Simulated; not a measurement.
Cell and atoms of amorphous Hf₁₇O₃₆Al:

```
AlHf17O36
1.0
    9.01749    -0.04453    -0.07318
   -0.04453     9.00829     0.25828
   -0.07318     0.25828     8.79450
Hf O Al
17 36 1
Cartesian
  6.30084   4.79437   6.60907
  1.91180   4.55650   2.33090
  4.63500   3.02065   1.59660
  8.38164   2.18069   6.09527
  5.30663   8.77488   6.56206
  4.99126   6.34362   3.44333
  3.11780   2.35417   4.48422
  7.72623   4.30775   3.30012
  3.36559   8.72065   2.31347
  3.34846   5.11678   7.69336
  2.33822   1.77744   7.55046
  6.26227   6.85624   0.28039
  8.11675   2.13631   0.63042
  1.26384   7.72478   8.78609
  1.77949   7.92278   5.21219
  6.43834   1.08190   3.48756
  8.53567   7.54839   2.56736
  5.34456   5.23829   8.57925
  6.91561   0.88046   5.61315
  0.28045   3.47841   1.58264
  3.89079   1.26418   6.24838
  4.70224   7.33430   1.65169
  3.11245   6.99595   3.83035
  8.39496   7.12160   0.33544
  2.79195   0.09096   0.16281
  5.93081   8.96055   8.39604
  5.05525   2.49422   3.92406
  0.23438   1.61303   8.09784
  7.97989   2.42439   4.00293
  6.68696   3.19684   1.81788
  6.43961   6.83076   6.90470
  2.72782   0.45401   3.88556
  4.96898   1.01171   1.88358
  1.56614   8.71355   7.05344
  8.41662   4.29602   5.62336
  2.20469   5.69884   0.50363
  6.30209   5.13084   4.51080
  3.61599   3.15271   8.64548
  6.87909   6.23749   2.28179
  4.05776   7.13401   7.07096
  1.73978   6.19369   6.36983
  7.18515   3.15738   7.63140
  1.34561   7.95906   1.99293
  4.43871   4.34234   6.18192
  5.56245   8.25707   4.32530
  7.77652   0.47997   1.90903
  4.06713   4.80030   2.43868
  0.28941   5.61637   3.13469
  1.77462   3.83165   7.23955
 -0.03203   8.04161   4.51780
  2.73097   2.62887   2.42301
  2.07688   4.16409   4.36904
  1.30530   1.98299   5.65245
  1.14423   4.64412   5.79742
```

Methods: PBE, scalar-relativistic without spin-orbit coupling; r2SCAN, scalar-relativistic without spin-orbit coupling; HSE06, scalar-relativistic without spin-orbit coupling. Neutral PBE cell, which sets geometry, pressure and energy: sampling: a 2×2×2 Γ-centred mesh; Fermi-Dirac width 0.02 eV; collinear spin, started from a total moment of 1 μB. The usual formal charges leave 1 holes over, so the level spacing at the Fermi energy parts defect or band states and needn't be the band gap. In the spin-polarised cell the level spacing at the Fermi energy can part levels of unlike spin. Exact exchange is cut at the faces of this 9 Å cell, which leaves hybrid gaps a finite-size error.

It comes from a melt-quench run on a machine-learned potential (CHGNet), relaxed afterwards by DFT. O atoms were pushed apart under 1.9 Å during the dynamics, to hinder bonds among them. The hot cell was widened where its pressure passed 15 GPa and was brought back towards the set density. It is the lowest in DFT energy of 2 quenches. It is a model cell: composition and starting density were chosen by hand, and all elements were melted together. No dispersion term was used. Its density started from a set value of 8.68 and ended at 8.46 g/cm³. The simulated quench (nominally 300 K/ps over its main leg) is rapid and tends to freeze in more defects than a deposited or slowly cooled glass has. One small periodic cell is one sample of the glass; other quenches scatter about these values. Volume and shape were free in the relaxation.

Task: Give the pressure, the energy against reference phases and the spacing of the highest filled and lowest empty levels.

Result: 
- Pressure on a 2×2×2 Γ-centred mesh: 0.08 GPa
- Largest force and stress component on that mesh (the relaxation ran on the zone centre alone): 0.08 eV/Å and 0.1 GPa
- Energy relative to HfO2 (P2_1/c) + corundum + O2 gas (lowest mix at this level among the phases computed, not always the ambient ones): 0.207 eV/atom
- Level spacing at the Fermi energy on a 2×2×2 Γ-centred mesh (PBE): 0.34 eV
- Level spacing at the Fermi energy at the zone centre (PBE): 0.41 eV
- Level spacing at the Fermi energy at the zone centre (r2SCAN): 0.86 eV
- Level spacing at the Fermi energy at the zone centre (HSE06): 2.09 eV
- Distance between the nearest levels spread over more than a fifth of the atoms or a third of the atoms of their main element (six at least) (PBE, zone centre): 4.39 eV
- Net moment: 1.00 μB

Task: At PBE and the zone centre, how localised are the states just below and above the Fermi level (participation number: the atoms over which a state spreads)?

Result: The highest filled state is spread over 10.5 atoms' worth, largest on O53, with weights by element (charge in smoothed Voronoi cells) O 0.94, Hf 0.05, Al 0.00. The lowest empty state is spread over 3.0 atoms' worth, largest on O40, with weights by element (charge in smoothed Voronoi cells) O 0.96, Hf 0.04, Al 0.00.

At PBE the lowest empty level is localised on a few O atoms (the hole's state). The highest filled one, at 10.5 atoms, falls just short of the fifth of the atoms that counts as spread out here. The nearest spread-out levels lie 4.4 eV apart at the zone centre. The PBE spacing at the Fermi energy changes from 0.41 eV at the zone centre to 0.34 eV on the mesh, so it is a value of this cell and mesh.

Bonds are counted up to Hf-Hf 3.34 Å, Hf-O 2.58 Å, Hf-Al 3.00 Å, O-O 1.58 Å, O-Al 2.24 Å, Al-Al 2.66 Å. Two cations that share two anions don't count as bonded, nor two that share one unless they lie closer than Hf-Hf 3.25 Å, Hf-Al 2.92 Å, Al-Al 2.59 Å.

A PBE run started with 1 μB on atoms that lack a bond or may hold spare charge kept moments, at no lower energy.
